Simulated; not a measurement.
Consider a (001) superlattice of 6 layers of KF and 6 of AgCl (both in the rock salt type), in-plane lattice that of KF; the cell holds K6F6Ag6Cl6. Offsets are the edge of AgCl less that of KF.

Levels used, each named beside its values: PBE (plane waves to 420 eV, PAW); HSE06 (plane waves to 420 eV, PAW). Geometries and values that name no level are of the first. No spin–orbit coupling; PBE gaps are too small against experiment. Its k-point mesh 6×6×1, Fermi–Dirac width 0.01 eV. HSE06 ran on meshes of its own (5×5×4); its edges and gaps are taken over the mesh and over extra points off it, mostly where PBE has its edges.

### Question
Predict its period, gap and band alignment.

### Answer
```
Quantity                                                                                Result
-----------------------------------------------------------------------  ---------------------
period                                                                                 34.45 Å
in-plane lattice vector                                                                3.833 Å
strain of bulk AgCl held on this lattice, in plane and along the normal  -3.42 %, then +5.58 %
PBE gap of the superlattice over the mesh and listed points off it                     0.78 eV
valence offset, AgCl less KF (PBE)                                                    +2.48 eV
conduction offset, AgCl less KF (PBE)                                                 -2.81 eV
alignment (PBE)                                                            type I (straddling)
valence offset, AgCl less KF (HSE06 edges on the PBE line-up)                         +3.06 eV
conduction offset, AgCl less KF (HSE06 edges on the PBE line-up)                      -2.74 eV
alignment (HSE06 edges on the PBE line-up)                                 type I (straddling)
```
